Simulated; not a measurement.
# Cubic perovskite SrVO₃: elastic constant C44 by level of theory

No measured value is used here.

```tsv
level (code)	value (GPa)	cell (Å³/atom)
LDA	127	10.74
PBEsol	121	11.06
PBE+U (ortho-atomic projectors)	108	11.54
r²SCAN	129	11.22
```

The crystal itself was run without spin with LDA, PBEsol, PBE+U (ortho-atomic projectors), r²SCAN; a magnetic state was not tried in these runs. PBE+U (ortho-atomic projectors): the run warned that the count of filled bands differs between k points. PBE+U (ortho-atomic projectors) takes U_eff V 3.25 eV. Each level is taken at its own relaxed cell. Cutoffs differ between the levels. The program's density-functional and Hartree–Fock values are scalar-relativistic unless marked +SOC, with PAW data made under PBE.

The program is a code for electronic structure.
